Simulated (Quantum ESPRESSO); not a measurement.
A self-consistent single point of SiO2 (Pbcn, 36 atoms in the cell) with Quantum ESPRESSO.

Level of theory: PBEsol, GBRV 1.5 ultrasoft (PBESOL) pseudopotentials (plane waves; Quantum ESPRESSO).

```yaml
crystal:
  lattice:
    - [8.52964, 0.00000, 0.00000]
    - [0.00000, 10.24823, 0.00000]
    - [0.00000, 0.00000, 4.75331]
  atoms:
    - { symbol: Si, position: [0.28673, 0.91587, 0.06057] }
    - { symbol: Si, position: [0.71327, 0.08413, 0.93943] }
    - { symbol: Si, position: [0.21327, 0.58413, 0.56057] }
    - { symbol: Si, position: [0.78673, 0.41587, 0.43943] }
    - { symbol: Si, position: [0.78673, 0.58413, 0.93943] }
    - { symbol: Si, position: [0.21327, 0.41587, 0.06057] }
    - { symbol: Si, position: [0.71327, 0.91587, 0.43943] }
    - { symbol: Si, position: [0.28673, 0.08413, 0.56057] }
    - { symbol: Si, position: [0.00000, 0.78311, 0.25000] }
    - { symbol: Si, position: [0.00000, 0.21689, 0.75000] }
    - { symbol: Si, position: [0.50000, 0.71689, 0.75000] }
    - { symbol: Si, position: [0.50000, 0.28311, 0.25000] }
    - { symbol: O, position: [0.89123, 0.87010, 0.44762] }
    - { symbol: O, position: [0.10877, 0.12990, 0.55238] }
    - { symbol: O, position: [0.60877, 0.62990, 0.94762] }
    - { symbol: O, position: [0.39123, 0.37010, 0.05238] }
    - { symbol: O, position: [0.39123, 0.62990, 0.55238] }
    - { symbol: O, position: [0.60877, 0.37010, 0.44762] }
    - { symbol: O, position: [0.10877, 0.87010, 0.05238] }
    - { symbol: O, position: [0.89123, 0.12990, 0.94762] }
    - { symbol: O, position: [0.39461, 0.80111, 0.95562] }
    - { symbol: O, position: [0.60539, 0.19889, 0.04438] }
    - { symbol: O, position: [0.10539, 0.69889, 0.45562] }
    - { symbol: O, position: [0.89461, 0.30111, 0.54438] }
    - { symbol: O, position: [0.89461, 0.69889, 0.04438] }
    - { symbol: O, position: [0.10539, 0.30111, 0.95562] }
    - { symbol: O, position: [0.60539, 0.80111, 0.54438] }
    - { symbol: O, position: [0.39461, 0.19889, 0.45562] }
    - { symbol: O, position: [0.17923, 0.45752, 0.37678] }
    - { symbol: O, position: [0.82077, 0.54248, 0.62322] }
    - { symbol: O, position: [0.32077, 0.04248, 0.87678] }
    - { symbol: O, position: [0.67923, 0.95752, 0.12322] }
    - { symbol: O, position: [0.67923, 0.04248, 0.62322] }
    - { symbol: O, position: [0.32077, 0.95752, 0.37678] }
    - { symbol: O, position: [0.82077, 0.45752, 0.12322] }
    - { symbol: O, position: [0.17923, 0.54248, 0.87678] }
```

Reference input (self-consistent single point, DFT, PBEsol, plane waves, GBRV 1.5 ultrasoft (PBESOL) pseudopotentials): ecutwfc = 40 Ry; ecutrho = 200 Ry; occupations = fixed; potentials = {Si: si_pbesol_v1.uspp.F.UPF, O: o_pbesol_v1.2.uspp.F.UPF}; K_POINTS = automatic 2 2 3 0 0 0; nbnd = 100; conv_thr = 1e-08 Ry; mixing_beta = 0.5. This run's input differs from it in these lines:

```diff
@@ -12,4 +12,4 @@
  ntyp = 2,
- ecutwfc = 40,
- ecutrho = 200,
+ ecutwfc = 52,
+ ecutrho = 260,
  occupations = 'fixed',
```

Log, with long lists cut:

```
     Self-consistent Calculation

     iteration #  1     ecut=    52.00 Ry     beta= 0.50

     total energy              =    -889.36261461 Ry
     estimated scf accuracy    <       9.20661739 Ry

     iteration #  2     ecut=    52.00 Ry     beta= 0.50

     total energy              =    -892.00075184 Ry
     estimated scf accuracy    <       0.70442350 Ry

     iteration #  3     ecut=    52.00 Ry     beta= 0.50

     total energy              =    -892.02032997 Ry
     estimated scf accuracy    <       0.09129123 Ry

   [... 5 blocks of this kind left out ...]

     iteration #  9     ecut=    52.00 Ry     beta= 0.50

     total energy              =    -892.04676413 Ry
     estimated scf accuracy    <       0.00000002 Ry

     iteration # 10     ecut=    52.00 Ry     beta= 0.50
     End of self-consistent calculation

     highest occupied, lowest unoccupied level (ev):     3.4391    9.4886

!    total energy              =    -892.04676414 Ry
     estimated scf accuracy    <          4.0E-09 Ry

     convergence has been achieved in  10 iterations

     Forces acting on atoms (cartesian axes, Ry/au):

     atom    1 type  1   force =    -0.00186586    0.00144567   -0.00076669
     atom    2 type  1   force =     0.00186586   -0.00144567    0.00076669
     atom    3 type  1   force =     0.00186586   -0.00144567   -0.00076669
     atom    4 type  1   force =    -0.00186586    0.00144567    0.00076669
     atom    5 type  1   force =    -0.00186586   -0.00144567    0.00076669
   [... 27 lines left out ...]
     atom   33 type  2   force =    -0.01930742    0.02954907   -0.02222332
   [... lines left out ...]

     Total force =     0.176161     Total SCF correction =     0.000155

          total   stress  (Ry/bohr**3)                   (kbar)     P=      157.29
   0.00106436   0.00000000   0.00000000          156.57        0.00        0.00
   0.00000000   0.00106696   0.00000000            0.00      156.96        0.00
   0.00000000   0.00000000   0.00107635            0.00        0.00      158.34

   JOB DONE.
```

The run converged in 10 iterations. Against the reference run the free energy drops by 4.5 meV/atom, the pressure goes from 15.96 to 15.73 GPa, the largest force hardly changes (1.075 to 1.072 eV/Å) and the gap on the mesh moves little (6.048 to 6.049 eV). The full log also holds: “c_bands:  2 eigenvalues not converged”.

The starting cell comes from a database of computed structures (which also holds hypothetical and non-ambient phases and stackings), without a prior relaxation at this level. Its lattice was rescaled by a random factor within 2.5 % of one. Forces in this geometry exceed 1 eV/Å.

Cost on one core of a shared machine: roughly 10 min.
